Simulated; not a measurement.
A self-consistent single point of RbReO3 (Pm-3m, 5 atoms in the cell) with the unnamed code.

Computed with LDA (PW92), PAW files made with PBE (plane waves; the unnamed code).

```yaml
crystal:
  lattice:
    - [4.06733, 0.00000, 0.00000]
    - [0.00000, 4.06733, 0.00000]
    - [0.00000, 0.00000, 4.06733]
  atoms:
    - { symbol: Rb, position: [0.00000, 0.00000, 0.00000] }
    - { symbol: Re, position: [0.50000, 0.50000, 0.50000] }
    - { symbol: O, position: [0.50000, 0.50000, 0.00000] }
    - { symbol: O, position: [0.00000, 0.50000, 0.50000] }
    - { symbol: O, position: [0.50000, 0.00000, 0.50000] }
```

Reference input (self-consistent single point, DFT, PBEsol, plane waves, PAW files made with PBE): kpoints.mp_grid.grid = 8 8 8; hamiltonian.xc = pbesol; hamiltonian.pseudopotentials = {kind: paw} (the program's default PAW files); scf.occupations.method = fermi_dirac; scf.occupations.width = 0.1 eV. This run's input differs from it in these lines:

Unnamed-code input:
```diff
@@ -15,3 +15,3 @@
 hamiltonian:
-  xc: pbesol
+  xc: lda
   pseudopotentials: { paw: { folder: ./paw }, kind: paw }
```

Output, abridged:

```
SCF iter   1: F=—  HF=-15446.773730 eV  |F-HF|=—  |Δ(HF+E_count)|=         —  Δρ=5.79e-2  dr2=2.55e0  ethr=3.10e-3  ⟨swp⟩=5.6  Hψ=3848  notcnv=0
all-band conjugate gradients solve this SCF's bands
preconditioner: auto → Resta (q_TF=auto, 2.522 Å⁻¹)
SCF iter   2: F=—  HF=-15446.154809 eV  |F-HF|=—  |Δ(HF+E_count)|=   6.19e-1  Δρ=2.68e-2  dr2=8.24e-1  ethr=3.10e-3  ⟨swp⟩=2.5  Hψ=1755  notcnv=0
   [... lines left out ...]
SCF iter   5: F=—  HF=-15445.873499 eV  |F-HF|=—  |Δ(HF+E_count)|=   9.87e-4  Δρ=3.48e-4  dr2=1.28e-4  ethr=7.69e-6  ⟨swp⟩=2.2  Hψ=1506  notcnv=0
SCF iter   6: F=—  HF=-15445.873470 eV  |F-HF|=—  |Δ(HF+E_count)|=   2.93e-5  Δρ=6.97e-5  dr2=3.57e-6  ethr=3.05e-7  ⟨swp⟩=2.0  Hψ=1378  notcnv=0
SCF iter   7: F=—  HF=-15445.873474 eV  |F-HF|=—  |Δ(HF+E_count)|=   4.25e-6  Δρ=1.13e-5  dr2=8.59e-8  ethr=2.38e-10  ⟨swp⟩=6.0  Hψ=5095  notcnv=0
SCF iter   8: F=-15445.873474 eV  HF=-15445.873474 eV  |F-HF|=7.82e-10  |Δ(HF+E_count)|=   3.95e-8  Δρ=3.01e-6  dr2=6.55e-9  ethr=2.05e-10  ⟨swp⟩=2.8  Hψ=2994  notcnv=0
SCF 1 converged in 8 iterations: F = -15445.873474 eV  dr2 = 6.55e-9
Free energy (F): -15445.873474 eV
Internal energy: -15445.828241 eV  (E = F + TS)
E sigma→0 (E₀):  -15445.850858 eV
Entropy (-TS):   -0.045233 eV (-9.047 meV/atom)
Fermi energy:    10.536569 eV
--- Forces (eV/Å), atoms counted from 1 ---
  atom   1  Rb    -0.00000000     0.00000000     0.00000000
   [... zero for the other atoms too ...]
--- Stress (GPa, compression-positive) ---
      -23.423233       0.000000       0.000000
       -0.000000     -23.423233       0.000000
        0.000000       0.000000     -23.423233
  P = ⅓ Tr σ = -23.4232 GPa (-234.232 kbar)
  The stress holds the Pulay correction. Without it, at fixed plane waves, as pw.x and ABINIT print it: P = -23.8778 GPa
```

The run converged in 8 iterations. Against the reference run the pressure goes from -18.67 to -23.42 GPa.

The starting cell comes from a database of computed structures (which also holds hypothetical and non-ambient phases and stackings), without a prior relaxation at this level. Its lattice was rescaled by a random factor within 2.5 % of one. Spin polarisation is off. With a pressure of about -23 GPa the cell is away from its equilibrium volume at this level. The unnamed code's pressure includes its estimate of the finite-basis (Pulay) stress.
